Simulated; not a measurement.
The reference is HfO₂ (space group P4_2/nmc, No. 137; a = 3.567 Å, c = 5.166 Å). Axes: x, y, z lie along a, b, c of the conventional cell.

Computed with DFT with PBEsol, PAW potentials and a 420 eV plane-wave cutoff, no SOC.

Strains are applied to the cell and any free atomic positions relax; under biaxial strain the out-of-plane vector relaxes too.

One change was made to it. Results:

The smallest direct gap falls by 0.37 eV, from 4.65 eV to 4.28 eV; the shortest interatomic distance falls by 0.2 pm to 205.9 pm.

What was done to the base?
(A) uniaxial strain ε_xx = +5.25 %
(B) biaxial strain −2.42 %, plane normal [001], relaxed out of plane
(C) uniaxial strain ε_zz = −2.61 %
(D) uniaxial strain ε_xx = +2.79 %
(E) tensor shear ε_xy = −0.91 %

A, uniaxial strain ε_xx = +5.25 %. For comparison, the smallest direct gap in the other runs: uniaxial strain ε_xx = +2.79 % gives 4.49 eV; biaxial strain −2.42 %, plane normal [001], relaxed out of plane gives 4.63 eV; tensor shear ε_xy = −0.91 % gives 4.57 eV; uniaxial strain ε_zz = −2.61 % gives 4.43 eV.

Spin-orbit coupling, missing from the scalar runs, can matter with Hf. No phonon test of stability was made. This is not the structure that HfO2 has at room temperature and ambient pressure.
